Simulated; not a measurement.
Consider Pd in the fcc (Cu type) structure (space group Fm-3m, No. 225; relaxed with 0.1 eV smearing).

```
Pd
1.0
    0.00000     1.97275     1.97275
    1.97275     0.00000     1.97275
    1.97275     1.97275     0.00000
Pd
1
Direct
  0.00000   0.00000   0.00000
```

Cartesian axes are those of the cell as printed.

All numbers come from PBE (plane waves to 420 eV, PAW, no SOC).

Strains are applied to the cell and any free atomic positions relax; under biaxial strain the out-of-plane vector relaxes too.

One change was made to it. Results:

The energy rises by 17 meV/atom; the shortest interatomic distance falls by 0.091 Å to 2.699 Å; the pressure (mean of the normal stresses, compression positive) goes from zero to 3.7 GPa.

### Question
What was done to the base?
A) biaxial strain +0.80 %, plane normal [001], relaxed out of plane
B) strain tensor (xx, yy, zz, yz, xz, xy) = (−1.66, −0.48, +0.43, −0.85, +1.66, −2.21) %
C) biaxial strain +3.65 %, plane normal [110], relaxed out of plane

### Answer
B, strain tensor (xx, yy, zz, yz, xz, xy) = (−1.66, −0.48, +0.43, −0.85, +1.66, −2.21) %. For comparison, the energy relative to the base in the other runs: biaxial strain +3.65 %, plane normal [110], relaxed out of plane gives +31 meV/atom; biaxial strain +0.80 %, plane normal [001], relaxed out of plane gives +0.8 meV/atom.

A biaxial case was relaxed in a doubled cell and then solved in the primitive one. Stability against distortions was not tested. The final runs are not spin-polarised. Pd lies near a magnetic instability that expansion can trigger; it was not tested.

The program is a quantum-chemistry and plane-wave code.
